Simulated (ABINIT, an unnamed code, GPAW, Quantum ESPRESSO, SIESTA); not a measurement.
One structure in several programs: YTe (Fm-3m, 2 atoms in the cell)

Self-consistent single point.

```
YTe
1.0
    0.00000     3.08034     3.08034
    3.08034     0.00000     3.08034
    3.08034     3.08034     0.00000
Y Te
1 1
Cartesian
  0.00000   0.00000   0.00000
  3.08034   3.08034   3.08034
```

All programs got the same cell, k-point mesh and kind of occupations (in the unnamed code's words: kpoints.mp_grid.grid = 12 12 12; scf.occupations.method = fermi_dirac; scf.occupations.width = 0.1 eV); potentials, basis and cutoffs are each program's usual ones.

```json
[
 {"code": "GPAW", "model": "PBEsol, GPAW PAW datasets PBEsol (made by gpaw-setup)", "pressure (GPa)": "-2.73", "k-points": "72", "cutoff": "550 eV"},
 {"code": "SIESTA", "model": "GGA PBEsol, numerical atomic orbitals DZP, PseudoDojo PBEsol standard norm-conserving potentials (rewritten from UPF to PSML)", "pressure (GPa)": "-2.60", "k-points": "948", "cutoff": "grid 400 Ry"},
 {"code": "unnamed code", "model": "PBEsol, PAW files made with PBE", "pressure (GPa)": "-2.45", "k-points": "72", "cutoff": "default"},
 {"code": "ABINIT", "model": "PBEsol, norm-conserving pseudopotentials (PseudoDojo nc-sr-04 PBEsol standard)", "pressure (GPa)": "-2.47", "k-points": "72", "cutoff": "41 Ha"},
 {"code": "Quantum ESPRESSO", "model": "PBEsol, PSlibrary PAW (PBE) pseudopotentials", "pressure (GPa)": "-2.41", "k-points": "72", "cutoff": "45 Ry"}
]
```

The spread over the programs that give each value: pressure within 0.32 GPa.

The starting cell comes from a database of computed structures (which also holds hypothetical and non-ambient phases and stackings), without a prior relaxation at this level. On the unnamed code's run: Spin-orbit coupling is off.

**Question.** Why do the programs differ, and what cannot be compared?

**Answer.** Differences of this kind can come from the potentials, where these differ, and from what each basis and cutoff leave unconverged. The valence holds different numbers of electrons (GPAW 17, SIESTA 27, the unnamed code 27, ABINIT 27, Quantum ESPRESSO 17). The zero of total energies and Fermi levels follows the potentials and each program's conventions, so they are not compared here. SIESTA uses small atom-centred bases, whose incompleteness enters pressures, forces and empty levels differently from a plane-wave cutoff. The unnamed code's pressure is given at a fixed set of plane waves, as the other plane-wave codes print theirs. The programs reduce the same mesh by symmetry to different extents, which changes the work and not the result.

Left out of this page: Elk and FLEUR (not drawn, or without a comparable value).

Keys are those of the unnamed code.
